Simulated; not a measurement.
5 layers of MoSSe, started at antiparallel, shifted by (2/3,1/3) (MoSSe trigonal-prismatic (1H); facing atoms over hollows or bridges)

The numbers are results of PBE+D3(BJ) (plane waves to 420 eV, PAW), not measurements. No spin–orbit coupling; the runs are not spin-polarised; PBE gaps are too small against experiment. Its k-point mesh 12×12×1, Fermi–Dirac width 0.01 eV. A dipole correction is on.

The gap between facing atomic planes is 2.99, 3.00, 3.01, 3.01 Å and the step of the vacuum level across the stack (top less bottom) is -2.24 eV. The PBE gap over the mesh and listed points off it is closed.

```xyz
15
Lattice="3.2171 0.0000 0.0000 -1.6086 2.7861 0.0000 0.0000 0.0000 46.6500" Properties=species:S:1:pos:R:3 pbc="T T T"
S      1.6086     0.9287     9.2380
Mo     0.0000     1.8574    10.7717
Se     1.6086     0.9287    12.4761
S      0.0000     0.0000    15.4663
Mo     0.0000     1.8574    16.9937
Se     0.0000     0.0000    18.7002
S      1.6086     0.9287    21.6985
Mo     0.0000     1.8574    23.2269
Se     1.6086     0.9287    24.9331
S      0.0000     0.0000    27.9399
Mo     0.0000     1.8574    29.4684
Se     0.0000     0.0000    31.1750
S      1.6086     0.9287    34.1815
Mo     0.0000     1.8574    35.7099
Se     1.6086     0.9287    37.4207
```
